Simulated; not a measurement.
# ZnS: point defects

The reference is a 16-atom supercell of ZnS in the zinc blende structure (space group F-43m, No. 216) at its relaxed geometry.

```xyz
16
Lattice="0.0000 5.3904 5.3904 5.3904 0.0000 5.3904 5.3904 5.3904 0.0000" Properties=species:S:1:pos:R:3 pbc="T T T"
S      4.0428     4.0428     4.0428
S      6.7380     6.7380     4.0428
S      6.7380     4.0428     6.7380
S      9.4332     6.7380     6.7380
S      4.0428     6.7380     6.7380
S      6.7380     9.4332     6.7380
S      6.7380     6.7380     9.4332
S      9.4332     9.4332     9.4332
Zn     0.0000     0.0000     0.0000
Zn     2.6952     2.6952     0.0000
Zn     2.6952     0.0000     2.6952
Zn     5.3904     2.6952     2.6952
Zn     0.0000     2.6952     2.6952
Zn     2.6952     5.3904     2.6952
Zn     2.6952     2.6952     5.3904
Zn     5.3904     5.3904     5.3904
```

One neutral defect a cell, atoms relaxed at fixed cell.

Computed with plane-wave PAW DFT at the r2SCAN level (unnamed code 500 eV), scalar-relativistic without spin-orbit coupling, earlier PAW set.

```json
[
 {"change": "perfect supercell", "pressure": "0.0 GPa", "largest displacement of a host atom from its site in the perfect cell": "–"},
 {"change": "Zn vacancy, symmetric start", "pressure": "-0.9 GPa", "largest displacement of a host atom from its site in the perfect cell": "0.04 Å"},
 {"change": "H interstitial (started 2.33 Å from the nearest host atom)", "pressure": "(withheld)", "largest displacement of a host atom from its site in the perfect cell": "(withheld)"},
 {"change": "S on a Zn site (antisite), symmetric start", "pressure": "2.6 GPa", "largest displacement of a host atom from its site in the perfect cell": "0.17 Å"}
]
```

**Question.** Some entries are withheld; estimate them.

**Answer.** 
- H interstitial (started 2.33 Å from the nearest host atom), pressure: 0.8 GPa
- H interstitial (started 2.33 Å from the nearest host atom), largest displacement of a host atom from its site in the perfect cell: 0.02 Å

ZnS itself is non-magnetic, but other spin states of the defects were not ruled out. The cell is small, so the values are those of an ordered compound at a high defect concentration; dilute-limit values will differ. A case with no gap was solved on a k-mesh chosen for an insulator, which is coarse for it. Defects with a symmetric start kept the site's symmetry and may sit on a saddle; the others started slightly shaken. Starting moments died away, wholly or in part, for S on a Zn site (antisite); another magnetic solution may exist.
